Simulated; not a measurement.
**BN, response to strain**

Start from BN in the zinc blende structure (space group F-43m, No. 216; a = 3.625 Å). Axes: x, y, z lie along the cube axes.

Strains are applied to the cell and any free atomic positions relax; under biaxial strain the out-of-plane vector relaxes too.

Calculations: unnamed code, PBE, PAW, cutoff 420 eV, no spin-orbit coupling.

| biaxial strain, plane normal [111], relaxed out of plane (%) | band gap (eV) |
|---|---|
| 0 | 4.46 |
| 0.42 | 4.44 |
| 0.83 | 4.42 |
| 1.25 | 4.40 |
| 1.67 | 4.37 |
| 2.08 | ? |
| 2.5 | 4.34 |

Fit E_g = E₀ + Dε (ε in %) to the rows shown and predict the withheld row.

Least squares on the printed values gives E₀ = 4.46 eV, D = -49.4 meV per % of strain (largest residual 0.01 eV); this predicts 4.36 eV, and the run gives 4.36 eV, in agreement.

No phonon test of stability was made.
